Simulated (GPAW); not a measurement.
Troubleshooting GPAW: a failed run on LuBr (P6_3mc, 4 atoms in the cell). The aim is a self-consistent single point with DFT LDA (Perdew-Wang 92), plane waves, GPAW PAW datasets LDA (gpaw-data 1.0.1).

Cell that was meant: a = 3.6069 Å, b = 3.6069 Å, c = 9.8718 Å, α = 90.00°, β = 90.00°, γ = 120.00°.

Part of the input:

```python
            xc='LDA',
            kpts=(7, 7, 3),
            occupations={'name': 'methfessel-paxton', 'width': 0.1, 'order': 0},
            nbands=32,
            symmetry={'symmorphic': False, 'tolerance': 0.0005},
            maxiter=100)
```

Output, abridged:

```
     iter     time        total  log10-change:
                         energy   eigst   dens
iter:   1 --:--:--   -17.451076
iter:   2 --:--:--   -17.443321   -1.46  -1.63
iter:   3 --:--:--   -17.285077   -1.66  -1.66
iter:   4 --:--:--   -17.355941   -1.74  -1.95
iter:   5 --:--:--   -17.272176   -1.90  -2.27
iter:   6 --:--:--   -17.273385   -2.61  -2.61
iter:   7 --:--:--   -17.273698c  -2.90  -2.76
iter:   8 --:--:--   -17.273069c  -3.35  -2.76
iter:   9 --:--:--   -17.273829c  -3.41  -3.06
iter:  10 --:--:--   -17.274824c  -3.41  -3.02
iter:  11 --:--:--   -17.274227c  -3.77  -3.21
   [... lines left out ...]

Did not converge!

Here are some tips:

1) Make sure the geometry and spin-state is physically sound.
2) Use less aggressive density mixing.
3) Solve the eigenvalue problem more accurately at each scf-step.
4) Use a smoother distribution function for the occupation numbers.
5) Try adding more empty states.
6) Use enough k-points.
7) Don't let your structure optimization algorithm take too large steps.
8) Solve the Poisson equation more accurately.
9) Better initial guess for the wave functions.

See details here:

    https://gpaw.readthedocs.io/documentation/convergence.html
Traceback (most recent call last):
   [... frames left out ...]
gpaw.KohnShamConvergenceError: Did not converge!  See text output for help.
```

Problem. Diagnose the run.

Solution. The fault is too few bands. Each band holds two electrons without spin (one with spinors), and smearing needs some empty bands above the Fermi level. To fix it, raise the band count or leave it to the default. The run ended unconverged after 100 iterations.

The sound input it was made from differs as follows (other fixes are possible):
```diff
-            nbands=32,
+            nbands=-8,
```

With that input, the run converged in 17 iterations: free energy E − TS (from the program's reference atoms) -17.2935 eV; Fermi level (on the code's own zero) 7.18 eV; pressure -4.63 GPa; largest force (vector length) 0.124 eV/Å (DFT LDA (Perdew-Wang 92), plane waves, GPAW PAW datasets LDA (gpaw-data 1.0.1)).

On the sound input: the starting cell comes from a database of computed structures (which also holds hypothetical and non-ambient phases and stackings), without a prior relaxation at this level. With a pressure of about -5 GPa the cell is away from its equilibrium volume at this level. The run gives no clean gap (levels at the Fermi energy touch, overlap or are partly filled at this smearing), which alone does not show that the compound is a metal.
